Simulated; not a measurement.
Base system: TlBr in the CsCl type structure (space group Pm-3m, No. 221; a = 4.053 Å). Axes: x, y, z lie along the cube axes.

The values are results of PBE (PAW, scalar-relativistic without spin-orbit coupling), not measurements.

Now apply this change: every lattice vector is stretched by 2.00 %; the atoms relax in the strained cell.

Task: Predict the stress tensor and what it implies for the stiffness.

Result: Stress of the strained cell less that of the base (GPa, compression positive):
```
  -1.00    0.00    0.00
   0.00   -1.00    0.00
   0.00    0.00   -1.00
```

Then B = −ΔP/(ΔV/V₀) with ΔV/V₀ = 0.0612 gives secant stiffness values (nonlinear terms included at this strain): B ≈ 16 GPa.

As a check, the harmonic strain energy −½ V₀ Δσ:ε is 6.2 meV/atom; the computed energy rise is 6.9 meV/atom.

Stability against distortions was not tested.
